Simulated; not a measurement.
This concerns the surface energy of the 40-atom Ge slab, the mean of its two faces. Reaction: 40 Ge (diamond) → cell A.

Cell A: a slab of composition Ge40 built on Ge (diamond, Fd-3m) (510), with 32 atoms on that crystal's sites, 40 atoms, rectangular cell of 5.76 × 14.69 Å (84.6 Å²), symmetry P2₁/c within 0.02 Å, 9.7 Å thick under 17 Å of vacuum, in-plane vectors held at the crystal's; planes from bottom to top: Ge6 | Ge2 × 6 | Ge4 | Ge2 × 6 | Ge6; spin state with PBE: run without spin, k-point mesh 4×2×1.
```yaml
crystal:
  lattice:
    - [5.76130, 0.00000, 0.00000]
    - [0.00000, 14.68849, 0.00000]
    - [0.00000, 0.00000, 26.73390]
  atoms:
    - { symbol: Ge, position: [0.00777, 0.57773, 0.44679] }
    - { symbol: Ge, position: [0.98650, 0.18922, 0.49311] }
    - { symbol: Ge, position: [0.09208, 0.75355, 0.31795] }
    - { symbol: Ge, position: [0.97982, 0.33715, 0.36307] }
    - { symbol: Ge, position: [0.99216, 0.96315, 0.40431] }
    - { symbol: Ge, position: [0.26763, 0.64270, 0.38013] }
    - { symbol: Ge, position: [0.24539, 0.25886, 0.42635] }
    - { symbol: Ge, position: [0.24430, 0.87678, 0.46603] }
    - { symbol: Ge, position: [0.37570, 0.38326, 0.33329] }
    - { symbol: Ge, position: [0.20833, 0.03908, 0.33273] }
    - { symbol: Ge, position: [0.54167, 0.53908, 0.33273] }
    - { symbol: Ge, position: [0.48237, 0.14270, 0.38013] }
    - { symbol: Ge, position: [0.50461, 0.75886, 0.42635] }
    - { symbol: Ge, position: [0.50570, 0.37678, 0.46603] }
    - { symbol: Ge, position: [0.37430, 0.88326, 0.33329] }
    - { symbol: Ge, position: [0.76350, 0.68922, 0.49311] }
    - { symbol: Ge, position: [0.65792, 0.25355, 0.31795] }
    - { symbol: Ge, position: [0.77018, 0.83715, 0.36307] }
    - { symbol: Ge, position: [0.75784, 0.46315, 0.40431] }
    - { symbol: Ge, position: [0.74223, 0.07773, 0.44679] }
    - { symbol: Ge, position: [0.04167, 0.64554, 0.66727] }
    - { symbol: Ge, position: [0.87430, 0.30136, 0.66671] }
    - { symbol: Ge, position: [0.00570, 0.80784, 0.53397] }
    - { symbol: Ge, position: [0.00461, 0.42575, 0.57365] }
    - { symbol: Ge, position: [0.98237, 0.04192, 0.61987] }
    - { symbol: Ge, position: [0.25784, 0.72147, 0.59569] }
    - { symbol: Ge, position: [0.27018, 0.34747, 0.63693] }
    - { symbol: Ge, position: [0.15792, 0.93107, 0.68205] }
    - { symbol: Ge, position: [0.26350, 0.49540, 0.50689] }
    - { symbol: Ge, position: [0.24223, 0.10689, 0.55321] }
    - { symbol: Ge, position: [0.50777, 0.60689, 0.55321] }
    - { symbol: Ge, position: [0.49216, 0.22147, 0.59569] }
    - { symbol: Ge, position: [0.47982, 0.84747, 0.63693] }
    - { symbol: Ge, position: [0.59208, 0.43107, 0.68205] }
    - { symbol: Ge, position: [0.48650, 0.99540, 0.50689] }
    - { symbol: Ge, position: [0.87570, 0.80136, 0.66671] }
    - { symbol: Ge, position: [0.74430, 0.30784, 0.53397] }
    - { symbol: Ge, position: [0.74539, 0.92575, 0.57365] }
    - { symbol: Ge, position: [0.76763, 0.54192, 0.61987] }
    - { symbol: Ge, position: [0.70833, 0.14554, 0.66727] }
```

Reference: Ge (diamond, Fd-3m), 2 atoms in the cell, the relaxed perfect crystal repeated, atoms not moved again, k-point mesh 4×2×38 on the run's own vectors.

All numbers come from an electronic-structure code, plane waves with PAW, the program's default PAW set, cutoff 420 eV, 500 eV for r2SCAN. The structures are at rest with PBE, within the held lattices; other levels are single points on them. Neutral cells; Fermi-Dirac smearing of at most 0.05 eV in the solids, energies taken to zero width. The lattices are those relaxed with PBE or held as stated, so at other levels the solids can be strained, which adds to the spread. Larger cells are relaxed from a start prepared with the learned potential CHGNet, on a coarser mesh till forces fall under 0.03 eV/Å, which some starts already meet. A dispersion term (D3(BJ), or D4 for r2SCAN) was computed beside these levels and is taken off wherever the name lacks it. The PAW files were made for PBE and serve at the other functionals too. Space groups of crystals are read within 0.01 Å. Nuclei at rest; no vibrational terms. The structures are the rest points that the relaxations reached, not proven lowest. No correction for cell size. Cell A has symmetry P2₁/c within 0.02 Å and got no random move, so less symmetric positions, which may lie lower, weren't tried.

Q: What is the computed value (r2SCAN)?

A: 1.17 J/m², for 40 Ge (diamond) → cell A.

Q: List the value at the remaining levels and say how far they part.

A: 
```json
[
 {"Level": "PBE", "value (J/m²)": "0.94", "less r2SCAN": "-0.23"}
]
```

The levels shown span 0.23 J/m², from PBE (0.94) to r2SCAN (1.17).
